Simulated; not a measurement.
Data:

```
PbSe
1.0
    4.40077     0.00000     0.00000
    0.00000     4.40077     0.00000
    2.20039    -2.20039     3.04072
Pb Se
1 1
Direct
  0.00000   0.00000   0.00000
  0.50000   0.50000   0.00000
```

No spin polarisation.

Method: plane-wave PAW DFT at the PBEsol level (unnamed code 420 eV), no spin-orbit coupling. Settings: 9×9×9 k-points, 0.05 eV Fermi–Dirac smearing.

### Question
Predict the band gap and gap character.

### Answer
```json
{
  "band_gap": "0.27 eV",
  "gap_character": "direct at N"
}
```

Spin-orbit coupling, missing from the scalar runs, can matter with Pb. The cells carry an imposed strain or load. No phonon test of stability was made. The cell was made from PbSe in the rock salt structure (space group Fm-3m, No. 225) by this change: biaxial strain +2.00 %, plane normal [001], relaxed out of plane. The zero or small gap of PbSe can change with the level of theory.
